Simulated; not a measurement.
Structure of amorphous Ge48N64 (periodic cell):

```xyz
112
Lattice="11.3984 -0.3607 -0.4503 -0.3607 11.6565 -0.0136 -0.4503 -0.0136 11.2391" Properties=species:S:1:pos:R:3 pbc="T T T"
Ge     8.8677    11.0312     9.8741
Ge     1.1412     6.4365     7.9364
Ge     1.0587     2.2522     3.4523
Ge     4.1252     7.3956     8.3243
Ge     4.7591     4.6029     6.5476
Ge    10.4024     8.5793     2.9380
Ge     7.2800     3.3887    10.3496
Ge     9.7427     8.2169     8.6664
Ge     9.6762     5.2447     9.3551
Ge     8.7498     5.1134     1.0171
Ge     4.8344     4.1154     3.5403
Ge     6.3341     0.2389    10.5272
Ge     3.6014     6.6734     1.7252
Ge     8.2151     0.2041     7.0847
Ge     1.5679     8.9327     9.7646
Ge     9.5833     9.5020     5.4432
Ge     2.4445     5.5743    10.4558
Ge     0.7735    11.1952     4.8970
Ge     9.1868     2.0941     1.9536
Ge    -0.0780    11.0187     8.2098
Ge     5.6361    10.0928     4.0065
Ge     0.4063     1.5678     0.6702
Ge     7.7076    11.0871     1.6294
Ge     4.8583     7.3783     4.0815
Ge     7.0961     1.7122     4.4408
Ge     4.3171    10.1159     1.2608
Ge     4.0530     1.0068     3.6179
Ge     5.6828     6.4095    10.8052
Ge     3.6784    10.6428     8.7286
Ge     8.7408     3.3826     6.9597
Ge     0.4652     4.5094     1.3233
Ge     7.4354     7.6614     2.2616
Ge     4.2854     2.5723     9.7885
Ge     2.1834     0.0685    10.7380
Ge    10.5759     6.4054     5.6149
Ge     0.3354     3.4437     9.2207
Ge     3.2853     9.6782     6.1538
Ge     2.1495     8.6242     3.3518
Ge     8.7925     8.1226     0.0327
Ge     5.2490     1.1774     6.7930
Ge    10.6460     3.9279     4.3566
Ge     8.0478     4.6452     3.8565
Ge     3.1327     2.8030     1.2301
Ge     0.3446     7.3864     0.7644
Ge     2.2149     5.6127     4.8995
Ge     7.1175     5.9311     7.9449
Ge     0.0922     2.0577     6.7324
Ge     2.8064     1.3982     7.8652
N      5.0055     5.8457     2.7512
N      2.4004     7.3111     9.2282
N      5.9563    10.7628     0.6615
N      7.9427     1.8818     6.1800
N      3.7494    -0.0309     6.9758
N      9.8762     6.4704     0.0819
N      5.5933    11.1271     8.8796
N      2.8689     6.9605     3.7871
N      9.5970    -0.0057     8.2087
N      3.6115     4.2996     5.0027
N      6.5612     3.6752     4.2083
N     10.5292    10.1955     3.8733
N      1.3109     4.9914     9.0909
N      9.7624     7.7695     4.6166
N      2.4321     6.3846     6.5673
N      6.2353     8.4417     3.3209
N      1.8584     3.6231     2.3833
N      4.4423     2.5232     2.5316
N      3.3993     0.8728     9.5949
N      3.1902     3.6512    10.8512
N      7.0294     7.7552     0.4420
N      7.2699     5.0285    -0.1722
N      2.8296    10.1116    10.8201
N      8.9424     8.7689     1.8116
N      4.1090     9.1075     7.7222
N      5.8107     6.4009     5.5648
N      5.9624     2.1131    10.3944
N      6.7220     6.9126     6.1442
N      1.8298     9.6481     4.9530
N      4.2794     2.6396     7.7824
N      9.4144     3.6425     3.0514
N      8.5571     0.2070    -0.1704
N      2.1693     0.8807     4.0444
N      9.0338     3.3055     0.4473
N      1.8489     6.1047     0.8040
N      8.8909     6.6183     8.3016
N     -0.0718     8.1690    10.2727
N      9.2181     4.7203     5.5046
N      1.6738    10.1355     8.3557
N     10.4673     2.9045     7.3382
N      0.2800     2.8193     5.0718
N      4.3749    11.0762     2.9313
N     10.3405     9.1480     7.1834
N      0.3100     5.7748     4.8078
N      5.2960     1.3458     4.9894
N      0.5062     8.4082     2.4042
N      2.2760     1.1353     0.9461
N      8.6374     9.1595     9.8087
N      0.1200    11.2045    10.1391
N      1.2503     2.1845     8.1442
N      3.5135     8.5786     1.9997
N      7.0652    11.1418     4.6568
N      7.9125    10.6618     5.5896
N      0.0668     3.1665    11.0003
N      7.9686     4.1217     8.6001
N      4.3680     6.4411     0.0148
N      5.7219     6.7422     8.9904
N      0.4057     0.2355     6.5245
N      3.6684     6.0838     7.1270
N      8.1762     5.9832     2.6023
N     11.0225     1.4382     1.8746
N     10.5463    11.2512    10.6361
N      4.5941     9.0318     5.0696
N      6.4714     0.2302     7.8140
```

These are PBE, scalar-relativistic without spin-orbit coupling (plane waves to 420 eV, PAW) values and carry that method's errors.

Preparation: random packing, a CHGNet melt and quench, and a DFT relaxation. N atoms were pushed apart under 1.9 Å during the dynamics, to hinder bonds among them. The hot cell started wider than the set density and was brought back towards it in steps. It is the lowest in DFT energy of 4 quenches. It is a model cell: composition and starting density were chosen by hand, and all elements were melted together. No dispersion term was used. Its density started from a set value of 4.88 and ended at 4.89 g/cm³. The simulated quench (nominally 230 K/ps over its main leg) is rapid and tends to freeze in more defects than a deposited or slowly cooled glass has. One small periodic cell is one sample of the glass; other quenches scatter about these values. Volume and shape were free in the relaxation. On a 2×2×2 Γ-centred mesh force components of up to 0.15 eV/Å stay, since the relaxation ran on the zone centre alone.

Neighbours within Ge-Ge 2.81 Å, Ge-N 2.44 Å, N-N 1.70 Å count as bonded. Two cations that share two anions don't count as bonded, nor two that share one unless they lie closer than Ge-Ge 2.57 Å.

Task: Give the coordination numbers, mean bond lengths and angles.

Result: 
Mean coordination of Ge by anions: 3.98 (1 with 2, 5 with 3, 37 with 4, 4 with 5, 1 with 6); 2 close contacts or bonds to cations besides
Mean coordination of N: 3.14 (1 with 2, 53 with 3, 10 with 4)
Mean Ge-N bond: 1.929 Å (spread 0.108 Å, 191 counted)
Mean N-N bond: 1.354 Å (spread 0.083 Å, 5 counted)
Mean Ge-Ge bond: 2.732 Å (spread 0.000 Å, 1 counted)
Bond angle at Ge: mean 107.9°, spread 18.1°
Bond angle at N: mean 114.2°, spread 14.2°

Task: List the pairs of like atoms that count as bonded by the rules above.

Result: Ge2-Ge35 (2.73 Å), N55-N112 (1.42 Å), N63-N107 (1.39 Å), N74-N76 (1.20 Å), N97-N110 (1.42 Å), N100-N101 (1.35 Å).
